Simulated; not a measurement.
Consider the formation energy of KAl13 (Pm-3m) from the elements. Reaction: K (bcc) + 13 Al (fcc) → KAl13 (Pm-3m). Negative: the products are lower in energy. The value is per atom of the solid.

KAl13 (Pm-3m), 14 atoms in the cell; this is a structure built by hand that this text hasn't matched to a measured one, k-point mesh 6×6×6 on the run's own vectors.
```
CELL_PARAMETERS angstrom
      6.56943     0.00000     0.00000
      0.00000     6.56943     0.00000
      0.00000     0.00000     6.56943
ATOMIC_POSITIONS crystal
  Al 0.00000 0.00000 0.00000
  Al 0.00000 0.29651 0.29656
  Al 0.00000 0.29651 0.70344
  Al 0.00000 0.70349 0.29656
  Al 0.00000 0.70349 0.70344
  Al 0.29651 0.29656 0.00000
  Al 0.29651 0.70344 0.00000
  Al 0.70349 0.29656 0.00000
  Al 0.70349 0.70344 0.00000
  Al 0.29656 0.00000 0.29651
  Al 0.70344 0.00000 0.29651
  Al 0.29656 0.00000 0.70349
  Al 0.70344 0.00000 0.70349
  K  0.50000 0.50000 0.50000
```

K (bcc, Im-3m), 1 atom in the cell, k-point mesh 16×16×16 on the run's own vectors. Conventional cell: a = 5.174 Å, b = 5.174 Å, c = 5.174 Å, α = 90.00°, β = 90.00°, γ = 90.00°.

Al (fcc, Fm-3m), 1 atom in the cell, k-point mesh 26×26×26 on the run's own vectors. Conventional cell: a = 3.9834 Å, b = 3.9834 Å, c = 3.9834 Å, α = 90.00°, β = 90.00°, γ = 90.00°.

Plane-wave PAW calculations with the program, its default PAW set, cutoff 420 eV, 500 eV for r2SCAN. The structures are at rest with PBE+D3(BJ); other levels are single points on them. Neutral cells; Fermi-Dirac smearing of at most 0.10 eV in the solids, energies taken to zero width. The lattices are those relaxed with PBE+D3(BJ), so at other levels the solids can be strained, which adds to the spread. A dispersion term (D3(BJ), or D4 for r2SCAN) was computed beside these levels and is taken off wherever the name lacks it. Static lattices, no vibrational contributions. Cells are local rest points, mostly with their start's symmetry.

Give the value at the level PBE.

0.16 eV/atom, for K (bcc) + 13 Al (fcc) → KAl13 (Pm-3m).

List the value at the remaining levels and say how far they part.


```
Functional  value (eV/atom)  less PBE
----------  ---------------  --------
PBE+D3(BJ)             0.21      0.05
r2SCAN                 0.18      0.02
```

The levels span 0.05 eV/atom, from PBE (0.16) to PBE+D3(BJ) (0.21).
